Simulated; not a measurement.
Consider N vacancy in beta Si3N4, charge state +1. These are PBE, PAW (plane waves to 420 eV) values and carry that method's errors.

84-site cell at the relaxed PBE lattice, the Γ point alone, smearing 0.01 eV, spin-restricted, no finite-size correction. Energies are static. The charge state is imposed; whether it is stable for some Fermi level was not computed. Forms of the defect that were not tried may lie lower. The order of the sites in energy changes with the mesh.

Barriers: single points on a 2×2×2 k-point mesh shifted by half a step along c at the bands' geometries (they differ from the bands' own by up to 0.21 eV, and are uncertain by about as much).

The step: one N atom jumps into the vacancy from a nearby N site. Atoms about the jump, Cartesian Å from the middle of the jump, before and after:

```json
[
 {"atom": "N1", "x0": "-0.71", "y0": "-0.99", "z0": "-0.73", "x1": "0.71", "y1": "0.99", "z1": "0.73"},
 {"atom": "Si2", "x0": "-0.73", "y0": "-0.06", "z0": "0.73", "x1": "-0.65", "y1": "-0.11", "z1": "0.63"},
 {"atom": "Si3", "x0": "-0.73", "y0": "-0.04", "z0": "-2.20", "x1": "-0.65", "y1": "-0.11", "z1": "-2.09"},
 {"atom": "Si4", "x0": "2.28", "y0": "0.33", "z0": "0.73", "x1": "2.31", "y1": "0.30", "z1": "0.73"},
 {"atom": "N5", "x0": "0.68", "y0": "1.00", "z0": "-2.14", "x1": "0.70", "y1": "0.99", "z1": "-2.19"},
 {"atom": "Si6", "x0": "0.48", "y0": "2.71", "z0": "0.73", "x1": "0.48", "y1": "2.71", "z1": "0.73"},
 {"atom": "N7", "x0": "2.10", "y0": "-1.41", "z0": "0.73", "x1": "2.08", "y1": "-1.45", "z1": "0.73"},
 {"atom": "N8", "x0": "-2.12", "y0": "0.96", "z0": "0.73", "x1": "-2.13", "y1": "0.85", "z1": "0.72"},
 {"atom": "N9", "x0": "3.09", "y0": "0.79", "z0": "-0.73", "x1": "3.14", "y1": "0.74", "z1": "-0.73"},
 {"atom": "Si10", "x0": "2.28", "y0": "0.30", "z0": "-2.20", "x1": "2.31", "y1": "0.30", "z1": "-2.19"},
 {"atom": "N11", "x0": "-0.71", "y0": "-0.99", "z0": "2.19", "x1": "-0.69", "y1": "-1.05", "z1": "2.15"},
 {"atom": "N12", "x0": "-2.14", "y0": "0.96", "z0": "-2.20", "x1": "-2.13", "y1": "0.85", "z1": "-2.18"},
 {"atom": "N13", "x0": "-0.34", "y0": "3.19", "z0": "-0.71", "x1": "-0.35", "y1": "3.20", "z1": "-0.73"}
]
```

Task: Give the saddle-point geometry and the barrier.

Result: 
```json
[
 {"atom": "N1", "x": "0.24", "y": "0.17", "z": "-0.18"},
 {"atom": "Si2", "x": "-1.03", "y": "-0.46", "z": "0.74"},
 {"atom": "Si3", "x": "-0.50", "y": "0.02", "z": "-2.00"},
 {"atom": "Si4", "x": "2.11", "y": "0.30", "z": "0.58"},
 {"atom": "N5", "x": "0.79", "y": "1.08", "z": "-2.45"},
 {"atom": "Si6", "x": "0.54", "y": "2.67", "z": "0.66"},
 {"atom": "N7", "x": "2.19", "y": "-1.47", "z": "0.72"},
 {"atom": "N8", "x": "-2.25", "y": "0.75", "z": "0.81"},
 {"atom": "N9", "x": "3.08", "y": "0.79", "z": "-0.81"},
 {"atom": "Si10", "x": "2.33", "y": "0.31", "z": "-2.30"},
 {"atom": "N11", "x": "-0.78", "y": "-1.12", "z": "2.31"},
 {"atom": "N12", "x": "-2.08", "y": "0.86", "z": "-2.09"},
 {"atom": "N13", "x": "-0.31", "y": "3.16", "z": "-0.79"}
]
```
It lies 5.01 eV above the start and 4.88 eV above the end. The saddle point's order was not checked.
